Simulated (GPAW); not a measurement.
# Convergence tests of several settings on a (001) slab of WSi2 (cut from a parent of space group no. 139; 6 atoms in the cell)

```xyz
6
Lattice="3.2004 0.0000 0.0000 0.0000 3.2004 0.0000 0.0000 0.0000 20.4794" Properties=species:S:1:pos:R:3 pbc="T T T"
Si     1.6002     1.6002    13.4794
Si     0.0000     0.0000     7.0000
W      0.0000     0.0000    12.1913
Si     0.0000     0.0000     9.5761
Si     1.6002     1.6002    10.9032
W      1.6002     1.6002     8.2880
```

Base method: GPAW with PBE, real-space grid, GPAW PAW datasets PBE (gpaw-data 1.0.1).

Base settings: mode = fd; h = 0.18 Å; xc = PBE; kpts = 5 5 1; mesh shift (steps) = 0 0 0; occupations.name = methfessel-paxton; occupations.width = 0.1 eV; occupations.order = 0; nbands = -12; convergence.forces = 0.001 eV/Å.

Core times come from one kind of shared machine, to one figure; runs under 30 s give none.

**The vacuum**

The mesh stays at the base's, so the ladder's end is converged at best in this setting alone.

Only quantities that move along the ladder and can be compared are tabulated.

```csv
vacuum between outermost atoms (Å),free energy less the last step's (meV/atom),largest difference of a force vector from the last step's (eV/Å),core time / last (rough)
3.0,-73.54,0.761,0.4
5.0,-4.78,0.065,0.4
7.0,-0.59,0.019,0.6
10.0,0.01,0.007,0.5
14.0,0.19,0.014,0.6
30.0,0.00,0.000,1
```

Smallest vacuum between outermost atoms (Å) that holds the forces within 0.01 eV/Å: not settled: the last two steps still differ by 0.014 eV/Å, over half the tolerance, so the ladder does not show it. Changing the cell's height also changes the real-space grid along it and where the atoms sit on that grid, so force differences this small can come from the grid rather than from the vacuum.

Smallest vacuum between outermost atoms (Å) that holds the free energy within 1 meV/atom of the last step, with all finer ones: 7.0; the step before is off by 4.8 meV/atom.

**The k-point mesh**

Only quantities that move along the ladder and can be compared are tabulated.

| kpts | free energy less the last step's (meV/atom) | largest difference of a force vector from the last step's (eV/Å) | core time / last (rough) |
|---|---|---|---|
| 2 2 1 | 175.94 | 2.117 | 0.2 |
| 4 4 1 | 20.07 | 0.116 | 0.3 |
| 5 5 1 | 2.67 | 0.108 | 0.3 |
| 7 7 1 | 1.55 | 0.068 | 0.4 |
| 12 12 1 | 0.00 | 0.000 | 1 |

Coarsest kpts that holds the forces within 0.02 eV/Å: not settled: the last two steps still differ by 0.068 eV/Å, over half the tolerance, so the ladder does not show it.

State of the free energy at the end of the ladder: still drifting one way, by 2.7 meV/atom over the last two steps, so the last step is no safe reference.

**The real-space grid spacing**

h is the spacing asked for. GPAW rounds the number of grid points along each axis, so neighbouring steps can share the same in-plane grid.

The mesh stays at the base's, so the ladder's end is converged at best in this setting alone.

Only quantities that move along the ladder and can be compared are tabulated.

```tsv
h	free energy less the last step's (meV/atom)	largest difference of a force vector from the last step's (eV/Å)	core time / last (rough)
0.255 Å	-14.47	0.021	0.1
0.232 Å	-12.82	0.015	0.1
0.215 Å	-3.41	0.007	0.3
0.18 Å	-2.48	0.008	0.3
0.164 Å	-0.54	0.027	0.6
0.127 Å	0.00	0.000	1
```

Coarsest h that holds the free energy within 5 meV/atom of the last step, with all finer ones: 0.215 Å, at about 0.3 of the last step's time; the step before is off by 13 meV/atom.

Coarsest h that holds the forces within 0.01 eV/Å: not settled: the last two steps still differ by 0.027 eV/Å, over half the tolerance, so the ladder does not show it.

On the base run: the starting cell has typed, rounded lattice constants, without a prior relaxation at this level. The slab is cut from that crystal, and its faces are unrelaxed. Its lattice was rescaled by up to half a per cent. Spin polarisation is off. Without a gap this mesh is coarse (it stands for a supercell whose shortest in-plane vector is 16 Å).

Left out of this page: 1 run of the series outside the window shown, repeating another row's setting, or not comparable.
